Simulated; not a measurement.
A bare Al wire along [100], 9 atoms a period, stretched and compressed along its axis from its relaxed period of 3.811 Å, atoms relaxed at each length.

The numbers are results of PBE (plane waves to 420 eV, PAW), not measurements. Mesh 1×1×16. No spin polarisation. Periodic along z alone, with about 11 Å of vacuum beside it. An idealised model, cut from the bulk lattice. It keeps the symmetry and period of its start, so it need not be a minimum against all distortions. Buckling under compression is shut out by symmetry and the short period. Energies are free energies at a Fermi–Dirac width of 0.05 eV, from the unstrained cell.

| strain (%) | energy (meV a period) | axial force (nN) |
|---|---|---|
| -3.0 | … | … |
| -1.5 | +21 | -1.20 |
| 0.0 | 0 | +0.01 |
| +1.5 | +21 | +1.12 |
| +3.0 | … | … |
| +6.0 | +279 | +2.92 |

### Question
Complete the blanks.

### Answer

- +3.0, energy (meV a period): +79
- +3.0, axial force (nN): +2.12
- -3.0, energy (meV a period): +86
- -3.0, axial force (nN): -2.42
